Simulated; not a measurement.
The parent structure is BaS in the rock salt structure (space group Fm-3m, No. 225; a = 6.331 Å). Axes: x, y, z lie along the cube axes.

Level of theory: PBEsol (plane waves to 420 eV, PAW, no spin-orbit coupling).

It is then changed as follows: every lattice vector is shortened by 3.00 %, atoms relaxed at fixed cell.

### Question
Predict the stress tensor and what it implies for the stiffness.

### Answer
Stress of the strained cell less that of the base (GPa, compression positive):
```
   5.22    0.00    0.00
   0.00    5.22    0.00
   0.00    0.00    5.22
```

Then B = −ΔP/(ΔV/V₀) with ΔV/V₀ = -0.0873 gives secant stiffness values (nonlinear terms included at this strain): B ≈ 60 GPa.

As a check, the harmonic strain energy −½ V₀ Δσ:ε is 47 meV/atom; the computed energy rise is 42 meV/atom.

No phonon test of stability was made.

The program is an electronic-structure code.
